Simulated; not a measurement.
**SiO2 under a change: biaxial strain −1.16 %, plane normal [001], relaxed out of plane**

Start from SiO2 (space group P4_12_12, No. 92; a = 5.0828 Å, c = 7.0981 Å). Axes: x, y, z lie along a, b, c of the conventional cell.

Perturbation: compressive biaxial strain of 1.16 % in the plane normal to [001], as in epitaxy on a mismatched substrate; the out-of-plane cell vector and the atoms relax.

All numbers come from PBE (PAW; 420 eV plane waves; no SOC), earlier PAW set. Γ-centred 5×5×4 mesh, Fermi–Dirac width 0.05 eV.

* **Volume per atom**: 14.90 Å³ (base 15.28 Å³)
* **Pressure (mean of the normal stresses, compression positive)**: 0.48 GPa (base 0.00 GPa)
* **Band gap**: 5.57 eV (base 5.52 eV)
* **Gap character**: direct at Γ (base direct at Γ)
* **Width of the top valence band**: 0.61 eV (base 0.64 eV)
* **Electron mass (principal values)**: 0.54 mₑ (at Γ) (base 0.54 mₑ (at Γ))
* **Hole mass (principal values)**: 1.7, 2.0, 2.0 mₑ (at Γ) (base 1.7, 1.9, 1.9 mₑ (at Γ))
* **Valence-band top at Γ (three highest levels, from the VBM)**: 0.00, -0.28, -0.28 eV (base 0.00, -0.25, -0.25 eV)
* **Out-of-plane strain**: -0.23 %
* **Ratio −ε⊥/ε∥**: -0.19
* **Mean in-plane stress (compression positive)**: +0.7 GPa

Cost of the whole job for the changed cell (relaxation, final SCF and bands): very roughly 2.7 core-minutes.

Masses are band curvatures over ±0.01 Å⁻¹ around the edge. One number stands for values within 4 % of each other. Stability against distortions was not tested.
